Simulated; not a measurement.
A periodic model of liquid or glassy (it is in mid-quench) Si30N36C3: The frame is taken from the quench, at a set temperature of 2392 K (mean kinetic temperature of the ramp that ends there 2697 K), run with the CHGNet potential and a short-range wall. N atoms were pushed apart under 1.9 Å during the dynamics, to hinder bonds among them. The volume is set by the preparation, not predicted. It is a model cell: composition and starting density were chosen by hand, and all elements were melted together. Levels lie close to the Fermi energy in this frame, and no moments were tried. The stretch lasted under a few ps.

```
CN12Si10
1.0
    9.16785     0.00000     0.00000
    0.00000     9.16785     0.00000
    0.00000     0.00000     9.16785
Si N C
30 36 3
Direct
  0.28854   0.36183   0.63344
  0.66635   0.00587   0.58399
  0.29509   0.02467   0.31575
  0.39848   0.86066   0.56261
  0.62935   0.62722   0.62570
  0.67597   0.18067   0.02940
  0.55062   0.54559   0.94954
  0.57333   0.12127   0.24956
  0.89709   0.41393   0.05420
  0.07414   0.47173   0.73928
  0.01610   0.72676   0.63166
  0.13794   0.65286   0.99007
  0.20946   0.00790   0.75976
  0.97246   0.11488   0.25572
  0.42478   0.85627   0.05949
  0.75585   0.70824   0.09173
  0.14921   0.83758   0.22692
  0.38091   0.32872   0.25152
  0.44456   0.14457   0.93511
  0.70335   0.32086   0.78795
  0.86695   0.00511   0.78371
  0.83449   0.79650   0.44478
  0.34896   0.65427   0.35639
  0.08828   0.49509   0.37354
  0.35868   0.70862   0.75517
  0.65555   0.42434   0.31315
  0.45009   0.16145   0.53355
  0.15790   0.32669   0.03036
  0.96498   0.20319   0.60597
  0.86162   0.38110   0.45240
  0.85025   0.97623   0.98436
  0.32145   0.68674   0.93737
  0.21435   0.82133   0.66616
  0.36072   0.86153   0.37593
  0.11274   0.58268   0.54109
  0.31665   0.20493   0.37518
  0.28508   0.91678   0.15217
  0.03824   0.65139   0.80764
  0.86531   0.19626   0.42355
  0.51009   0.31911   0.93821
  0.65948   0.28668   0.19286
  0.44264   0.64808   0.57324
  0.08523   0.99270   0.32818
  0.82210   0.30625   0.93530
  0.04542   0.78528   0.04925
  0.20781   0.36190   0.82076
  0.71264   0.80968   0.23606
  0.47988   0.37322   0.61345
  0.79583   0.57215   0.51641
  0.97148   0.38500   0.61214
  0.03774   0.05790   0.70431
  0.09537   0.48594   0.04704
  0.57009   0.03926   0.06470
  0.37474   0.97719   0.87994
  0.57368   0.08634   0.42979
  0.31395   0.21121   0.06340
  0.75467   0.12743   0.69545
  0.86635   0.82008   0.70827
  0.62475   0.52517   0.79031
  0.81720   0.51637   0.19030
  0.17574   0.66661   0.27478
  0.28834   0.15893   0.65359
  0.45857   0.48996   0.30448
  0.01763   0.22348   0.12061
  0.49903   0.98808   0.62840
  0.58445   0.71904   0.04370
  0.73633   0.91433   0.31614
  0.92378   0.84627   0.99275
  0.74662   0.78920   0.63511
```

Calculation: PBE, scalar-relativistic without spin-orbit coupling (plane waves to 420 eV, PAW). Sampling: the zone centre alone; Fermi-Dirac width 0.1 eV; no spin polarisation. One k-point is coarse where levels lie close to the Fermi energy, as here: forces can move by some tenths of an eV/Å on a denser mesh.

Question: What static pressure (without the ions' kinetic part) does the frame have on this sampling and cutoff?

Answer: 5.94 GPa

Question: Predict the force on each atom.

Answer: 
```
atom     Fx     Fy     Fz
----  -----  -----  -----
Si1    2.03  -3.20   2.57
Si2    1.93  -1.91  -2.62
Si3   -1.54   1.45  -1.60
Si4   -2.10  -2.12  -1.24
Si5    1.80  -2.51   0.35
Si6    3.51   4.92  -1.84
Si7   -2.72   0.34   1.67
Si8    1.08  -0.67   1.26
Si9    2.88   0.41   3.78
Si10   1.10   3.07  -0.06
Si11   3.21  -0.58   0.01
Si12   1.69  -2.83  -5.17
Si13   3.84   0.31  -1.80
Si14  -2.68   1.35   1.56
Si15   1.94  -0.91  -5.68
Si16   3.38  -1.81  -0.35
Si17  -5.48  -0.15  -0.71
Si18  -2.68  -0.70  -2.60
Si19  -2.87   0.41   0.99
Si20  -3.68   1.58  -0.16
Si21   2.07  -2.63   2.86
Si22   0.82  -2.59   2.00
Si23   0.59  -0.54   0.96
Si24   1.15   0.93  -0.64
Si25  -1.01  -0.03   0.66
Si26   1.01   2.64  -0.26
Si27  -4.62   3.59   3.49
Si28   4.02  -6.77  -1.24
Si29  -0.82  -3.33  -1.09
Si30  -1.25   4.70  -1.22
N31    2.71  -0.51  -2.66
N32   -0.13  -0.36   2.02
N33    1.95   2.21   0.62
N34    1.58  -1.89   4.61
N35    0.66   0.61   0.89
N36    1.09  -1.71   0.98
N37    1.94   2.72  -1.76
N38    1.30  -4.35   1.00
N39    3.90  -1.70   0.78
N40    5.24  -0.36  -1.89
N41   -1.29  -4.54  -1.41
N42   -1.04   3.42  -0.46
N43    2.53  -1.91  -0.43
N44   -1.84  -1.48  -2.22
N45   -1.75   5.97   3.77
N46   -1.96   1.67  -0.50
N47    0.76  -0.59   1.44
N48   -0.37  -2.98  -1.86
N49   -2.07   0.55  -0.26
N50   -1.62  -3.60   1.95
N51   -2.68   0.99   1.32
N52   -4.05   1.97   1.24
N53   -2.49  -1.47   2.11
N54   -1.84  -0.12   0.40
N55    3.37   1.60  -2.39
N56   -1.57   2.13   2.58
N57    1.16   1.34   1.08
N58    2.14   2.49   2.48
N59    2.52   0.18  -2.40
N60   -1.69   2.08  -1.50
N61    0.65  -2.85   0.56
N62    0.45  -0.71  -0.88
N63    0.92   0.84  -0.56
N64   -0.10   3.24  -0.96
N65   -2.70  -0.62   3.18
N66   -4.68  -0.62  -2.37
C67    0.76   3.07  -1.13
C68   -3.93  -0.70   1.24
C69   -4.41   3.61  -2.49
```
(forces in eV/Å)
